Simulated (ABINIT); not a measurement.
Short convergence ladders for PbO (P4mm, 4 atoms in the cell)

```xyz
4
Lattice="3.9919 0.0000 0.0000 0.0000 3.9919 0.0000 0.0000 0.0000 5.0351" Properties=species:S:1:pos:R:3 pbc="T T T"
Pb     1.9960     0.0000     3.9018
Pb     0.0000     1.9960     1.1832
O      1.9960     1.9960     0.0000
O      0.0000     0.0000     0.0000
```

Base method: PBE, norm-conserving pseudopotentials (PseudoDojo nc-sr-05 PBE standard) (plane waves; ABINIT 10.0.3).

Base settings: pseudos = [Pb.upf, O.upf]; ecut = 42 Ha; ixc = 11; occopt = 3; tsmear = 0.02 eV; ngkpt = 2 2 2; nshiftk = 1; shiftk = 0 0 0; potentials = PseudoDojo nc-sr-05 PBE standard; nband = 27.

The count of work is k-points × plane waves × bands × iterations; it is no time. Core times come from one kind of shared machine, to one figure; runs under 30 s give none.

**The cutoff for other potential files**

Level: DFT, PBE, plane waves, PAW (JTH v2.0 PBE PAW).

In this ladder: pseudos = [Pb.GGA_PBE-JTH.xml, O.GGA_PBE-JTH.xml]; potentials = JTH v2.0 PBE PAW; pawxcdev = 0. Moved along: pawecutdg.

The second cell is the first with its lattice scaled by 0.98.

The mesh stays at the base's, so the ladder's end is converged at best in this setting alone.

Only quantities that move along the ladder and can be compared are tabulated; the gap is left out on so coarse a mesh.

| ecut | free energy less the last step's (meV/atom) | energy of the compressed cell less the first (meV/atom) | pressure (GPa) | largest difference of a force vector from the last step's (eV/Å) | count of work / last | core time / last (rough) |
|---|---|---|---|---|---|---|
| 11 Ha | 1276.70 | 69.11 | -34.39 | 0.032 | 0.074 | – |
| 13 Ha | 455.67 | 70.61 | -9.61 | 0.003 | 0.11 | 0.5 |
| 16 Ha | 133.48 | 55.24 | 0.41 | 0.014 | 0.20 | 0.5 |
| 20 Ha | 35.34 | 59.08 | 4.49 | 0.001 | 0.24 | 0.6 |
| 24 Ha | 29.72 | 59.21 | 4.68 | 0.002 | 0.35 | 0.6 |
| 28 Ha | 14.50 | 59.06 | 4.48 | 0.001 | 0.48 | 0.6 |
| 35 Ha | 3.84 | 59.29 | 4.88 | 0.001 | 0.76 | 2 |
| 47 Ha | 0.00 | 59.32 | 4.99 | 0.000 | 1.0 | 1 |

Coarsest ecut that holds the energy of the compressed cell less the first within 0.2 meV/atom of the last step, with all finer ones: 35 Ha; the step before is off by 0.27 meV/atom.

Coarsest ecut that holds the forces within 0.02 eV/Å of the last step, with all finer ones: 13 Ha, at 0.11 of the last step's count of work; the step before is off by 0.032 eV/Å.

Coarsest ecut that holds the pressure within 1 GPa of the last step, with all finer ones: 20 Ha, at 0.24 of the last step's count of work; the step before is off by 4.6 GPa.

At the lowest cutoff the pressure lies 39.4 GPa under the last step's, the usual sign of Pulay stress in an incomplete plane-wave basis.

**The setting fft**

The mesh stays at the base's, so the ladder's end is converged at best in this setting alone.

Only quantities that move along the ladder and can be compared are tabulated; the gap is left out on so coarse a mesh.

| boxcutmin | free energy less the last step's (meV/atom) | pressure (GPa) | largest difference of a force vector from the last step's (eV/Å) |
|---|---|---|---|
| 1.2 | -29.17 | 5.94 | 0.034 |
| 1.5 | -1.33 | 4.93 | 0.003 |
| 1.8 | -0.04 | 4.79 | 0.000 |
| 2.5 | 0.00 | 4.79 | 0.000 |

Coarsest boxcutmin that holds the forces within 0.02 eV/Å of the last step, with all finer ones: 1.5; the step before is off by 0.034 eV/Å.

Coarsest boxcutmin that holds the pressure within 0.05 GPa of the last step, with all finer ones: 1.8; the step before is off by 0.14 GPa.

Coarsest boxcutmin that holds the free energy within 0.5 meV/atom of the last step, with all finer ones: 1.8; the step before is off by 1.3 meV/atom.

On the base run: the starting cell has typed, rounded lattice constants, without a prior relaxation at this level. Its lattice was rescaled by up to half a per cent. One atom was moved a little off its site on purpose. The mesh is very coarse (it stands for a supercell whose shortest vector is 8 Å): a converged loop gives no converged values here.
